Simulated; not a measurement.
Base system: ZnSe in the zinc blende structure (space group F-43m, No. 216; a = 5.733 Å). Axes: x, y, z lie along the cube axes.

Perturbation: the cell is compressed by 0.59 % along x with no lateral relaxation; the atoms relax in the strained cell.

Levels (PAW): PBE (420 eV, without spin-orbit coupling); r2SCAN (500 eV, no SOC); HSE06 (420 eV, without spin-orbit coupling); PBE+SOC (420 eV, noncollinear with spin-orbit coupling).

One geometry, relaxed with PBE, under each level:

The valence-band top lists the three highest levels at Γ (Kramers pairs under SOC), from the VBM.

| level | band gap | lowest conduction level above the VBM at special points | valence-band top at Γ | electron mass | pressure |
|---|---|---|---|---|---|
| PBE | 1.16 eV | Γ 1.16 eV; N 2.48 eV; M 3.02 eV; X 3.05 eV | 0.00, -0.02, -0.02 eV | 0.091 mₑ (at Γ) | 0.33 GPa |
| r2SCAN | 1.73 eV | Γ 1.73 eV; N 2.98 eV; M 3.37 eV; X 3.39 eV | – | 0.12 mₑ (at Γ) | -1.82 GPa |
| HSE06 | (withheld) | (withheld) | – | – | – |
| PBE+SOC | 1.04 eV | Γ 1.04 eV; N 2.36 eV; M 2.90 eV; X 2.93 eV | 0.00, -0.01, -0.39 eV | 0.089 mₑ (at Γ) | 0.34 GPa |

### Question
Give the withheld HSE06 results.

### Answer

- HSE06, band gap: 2.27 eV
- HSE06, lowest conduction level above the VBM at special points: Γ 2.27 eV; N 3.58 eV; M 3.88 eV

Single points use the geometry relaxed with PBE. Their cutoffs differ, which shifts pressures a little. Differences between runs with and without spin-orbit coupling are approximate. Masses are band curvatures over ±0.01 Å⁻¹ around the edge. No phonon test of stability was made. Labels are those of the standard path for the cell's own space group.
